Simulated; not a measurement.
**BN, alloy series**

Start from BN in the zinc blende structure (space group F-43m, No. 216; a = 3.606 Å).

The other end (x = 1) is BAs in the zinc blende structure (space group F-43m, No. 216): 13.55 Å³/atom, gap 1.08 eV.

As replaces a fraction x of N; each row is one arrangement (x, atoms in the cell, starting space group or random), fully relaxed.

Calculations: PBEsol, no spin-orbit coupling.

Candidates:
(a) x(As) = 0.5, 8 atoms, P-4m2
(b) x(As) = 0.75, 8 atoms, R3m
(c) x(As) = 0.333, 6 atoms, P3m1

Notes on the quantities. mixing energy: to 0.01 eV only: unlike meshes or grids.

Task: Order them by mixing energy, lowest first.

Result: (b) x(As) = 0.75, 8 atoms, R3m (+0.48 eV/atom), (a) x(As) = 0.5, 8 atoms, P-4m2 (+0.635 eV/atom), (c) x(As) = 0.333, 6 atoms, P3m1 (+0.69 eV/atom)

The k-mesh of (b) was chosen as for an insulator and is coarse for its zero or small gap; (c), which has no gap, was run on a denser one. These are small ordered cells, not random alloys; other orderings at the same x differ. Whether these cells are dynamically stable was not tested. The final runs are not spin-polarised. A zero or small gap of B4As3N can be the functional's error rather than a property of the material.
